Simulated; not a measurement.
System: LiAlO2 (R-3m, No. 166, 4 atoms in the cell; start mp-8001; a measured phase of this formula has another space group). Method: PBEsol (PAW).

Numerical settings: plane-wave cutoff 520 eV, 14×14×14 k mesh, Fermi–Dirac smearing 0.01 eV, scalar-relativistic PAW data made under PBE.

Cell (relaxed at this level):

```
AlLiO2
1.0
    1.40087     0.80879     4.72842
   -1.40087     0.80879     4.72842
    0.00000    -1.61758     4.72842
Li Al O
1 1 2
Direct
  0.00000   0.00000   0.00000
  0.50000   0.50000   0.50000
  0.23881   0.23881   0.23881
  0.76119   0.76119   0.76119
```

Problem. What does this level give for the band gap and smallest direct gap on the k points sampled?

Solution. 
- band gap = 6.38 eV (indirect)
- smallest direct gap on the k points sampled = 6.50 eV

Computed values are for the static lattice.

A start named mp-… is a Materials Project structure, which need not be a measured phase.
